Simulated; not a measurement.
A set of cells, compared by their band gap.

Cell A: a sheet of composition Pt2Se4, 6 atoms, rectangular cell of 5.74 × 5.90 Å (33.9 Å²), symmetry P2₁/c within 0.02 Å, 1.5 Å thick under 16 Å of vacuum, in-plane vectors relaxed; planes from bottom to top: Se2 | Pt2 | Se2; a model cell; spin state with PBE: run without spin, k-point mesh 6×6×1.
```
PtSe2
1.0
    5.73597     0.00000     0.00000
    0.00000     5.90461     0.00000
    0.00000     0.00000    17.45579
Pt Se
2 4
Direct
  0.50000   0.00000   0.50000
  0.00000   0.50000   0.50000
  0.88743   0.87810   0.54297
  0.11257   0.12190   0.45703
  0.38743   0.62190   0.45703
  0.61257   0.37810   0.54297
```

Cell B: a sheet of composition Pt2Se4, 6 atoms, square cell of 5.99 Å (35.9 Å²), symmetry P-42₁m within 0.02 Å, 1.5 Å thick under 17 Å of vacuum, in-plane vectors relaxed; planes from bottom to top: Se2 | Pt2 | Se2; a model cell; spin state with PBE: run without spin, k-point mesh 6×6×1.
```
CELL_PARAMETERS angstrom
      5.98809     0.00000     0.00000
      0.00000     5.98809     0.00000
      0.00000     0.00000    18.46000
ATOMIC_POSITIONS crystal
  Pt 0.00000 0.00000 0.50000
  Pt 0.50000 0.50000 0.50000
  Se 0.14904 0.64904 0.54164
  Se 0.85096 0.35096 0.54164
  Se 0.35096 0.14904 0.45836
  Se 0.64904 0.85096 0.45836
```

All numbers come from an electronic-structure code, plane waves with PAW, the program's default PAW set, cutoff 420 eV, 500 eV for r2SCAN. The structures are at rest with PBE; other levels are single points on them. Neutral cells; Fermi-Dirac smearing of at most 0.05 eV in the solids, energies taken to zero width. The lattices are those relaxed with PBE, so at other levels the solids can be strained, which adds to the spread. No structure search was made; lower ones may exist. Spin-orbit coupling is left out. A dispersion term ran beside these levels; it doesn't touch the electrons. Gaps are highest filled to lowest empty Kohn-Sham level on the run's k-point mesh, states of defects and surfaces included; edges off the mesh make the true gap smaller, and under 0.08 eV counts as none; a gap is called direct where the least direct separation is within 0.02 eV of it.

### Question
Give the band gap (eV) at the level r2SCAN, cell by cell.

### Answer
```tsv
cell	r2SCAN
A	1.81
B	1.22
```

With r2SCAN the value of A exceeds that of B by 0.59 eV.

### Question
How do the other levels compare?

### Answer
```json
[
 {"cell": "A", "PBE": "1.57"},
 {"cell": "B", "PBE": "1.06"}
]
```

With PBE the value of A exceeds that of B by 0.51 eV.
